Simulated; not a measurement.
## Be2C, response to strain

Base system: Be2C (space group Fm-3m, No. 225; a = 4.328 Å). Axes: x, y, z lie along the cube axes.

Strains are applied to the cell and any free atomic positions relax.

Computed with DFT with PBE, PAW potentials and a 420 eV plane-wave cutoff, scalar-relativistic without spin-orbit coupling.

Notes on the quantities. energy relative to the base: free energy F.

| variant | band gap | smallest direct gap | energy relative to the base |
|---|---|---|---|
| base | 1.17 eV | 4.14 eV | 0 meV/atom |
| tensor shear ε_xy = +0.57 % | 1.15 eV | 4.00 eV | +0.6 meV/atom |
| tensor shear ε_xy = +2.00 % | 1.04 eV | 3.66 eV | [?] |
| tensor shear ε_xy = +0.86 % | 1.13 eV | 3.93 eV | +1.3 meV/atom |
| tensor shear ε_xy = +1.14 % | 1.11 eV | 3.86 eV | +2.2 meV/atom |
| tensor shear ε_xy = +1.71 % | 1.07 eV | 3.73 eV | +5.0 meV/atom |
| tensor shear ε_xy = +0.29 % | 1.16 eV | 4.07 eV | +0.1 meV/atom |
| tensor shear ε_xy = +1.43 % | 1.09 eV | [?] | +3.5 meV/atom |

### Question
Complete the table.

### Answer

- tensor shear ε_xy = +2.00 %, energy relative to the base: +6.9 meV/atom
- tensor shear ε_xy = +1.43 %, smallest direct gap: 3.79 eV

No phonon test of stability was made.
